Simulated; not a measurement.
Structures of equal composition on the (100) surface of rock-salt TaC: Sc on all Ta sites of the second plane; Sc on all Ta sites of the top plane. The slabs share one bottom face, and each structure is named by its start. These are constructed structures in small cells; real faces may alloy, dewet or reconstruct in larger ones, and not all known structures of the face are among them. Slabs of about 11 Å with all that they carry, Fermi-Dirac smearing of 0.1 eV. Bottom of the slabs: a bare face, its two planes held. Relaxed from the named starts with such symmetry as they have, on meshes of like density; energies extrapolated to zero smearing; no spin-orbit coupling, no U. Spin-polarised runs, if any, are marked in brackets, and their order is one that fits the cell; the others ran without spin.

Host crystal: rock-salt TaC, a metal or without a clear band gap (PBE).

These are r2SCAN, at the PBE geometry (plane waves to 500 eV, PAW) values and carry that method's errors.

Q: Put the candidates in order of energy per 1x1 cell, lowest first, for r2SCAN, at the PBE geometry.

A: Sc on all Ta sites of the second plane (0.000 eV), Sc on all Ta sites of the top plane (0.383 eV)
